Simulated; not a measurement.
Base system: AlAs in the zinc blende structure (space group F-43m, No. 216; a = 5.728 Å). Axes: x, y, z lie along the cube axes.

Computed with PBE (PAW; 420 eV plane waves; scalar-relativistic without spin-orbit coupling), earlier PAW set.

A first run, uniaxial strain ε_yy = −0.81 %, gives secant values C11 ≈ 100 GPa and C12 ≈ 50 GPa from its stress. A second run applies isotropic strain +1.67 %.

Question: What does linear elasticity predict for the bulk modulus −ΔP/(ΔV/V₀) in the second run, and what does the run give?

Answer: Linear elasticity: (C11 + 2 C12)/3 = 67 GPa. The run gives 59 GPa; any difference comes from nonlinear terms at these strains and numerical noise.

Whether these cells are dynamically stable was not tested.
